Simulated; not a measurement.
**Competing hops of interstitial Te in zinc-blende ZnTe, charge state -2**

Defect: interstitial Te in zinc-blende ZnTe, charge state -2. Level of theory: PBE, PAW (plane waves to 420 eV).

64-site cell at the relaxed PBE lattice, one k-point at (0.250, 0.250, 0.250), smearing 0.01 eV, spin-restricted, no finite-size correction. Static, classical nuclei. Spin-orbit coupling is left out. The charge state is imposed; whether it is stable for some Fermi level was not computed. Sites that were not tried may lie lower.

Barriers and start-site energies in the table: single points on a 2×2×2 k-point mesh shifted by half a step at the bands' geometries (they differ from the bands' own by up to 0.09 eV, and are uncertain by about as much).

```tsv
Route	Start site over the lowest site run (eV)	Hop (Å)	Forward barrier (eV)	Backward barrier (eV)	Neighbours at the start	Neighbours at the saddle	Saddle order	Forward, on the band's own sampling (eV)
a concerted move, in which Te travels most	0.01	2.24	0.07	0.07	3 Te at 3.22; 3 Zn at 2.57 Å	Te at 3.33; Zn at 2.57, Zn at 2.62, Zn at 2.69, Zn at 2.78 Å	not checked	0.16
a concerted move, in which Te travels most	0.06	1.57	0.07	0.12	3 Zn at 2.60, Zn at 2.64 Å	Te at 3.27; Zn at 2.56, 2 Zn at 2.64, Zn at 2.72 Å	not checked	0.04
```

Paths come from nudged elastic bands with a climbing image. Both backward barriers are counted from the first row's start site, though the bands end in a slightly different minimum, about 0.01 eV lower on the bands' own sampling. A further band (a concerted move, in which Te travels most, 1.44 Å) gave 0.006 eV forward on its own sampling, 0.16 eV above the lowest site run, but its start is hardly a minimum on that sampling (the way forward has under 0.02 eV), so it is not taken as a result. The second row's hop leaves from the same site, which lies 0.15 eV above the lowest on the bands' own sampling, so that row's start is just as doubtful. On the denser mesh the band left out has 0.04 eV forward, less than the second row's hop. A further band (a concerted move, in which Te travels most, 1.81 Å) gave 0.32 eV forward on its own sampling, 0.32 eV above the lowest site run, but a shoulder points to a second hump between its images, so it is not taken as a result.

The whole set of runs took around 22 core-hours (rough).
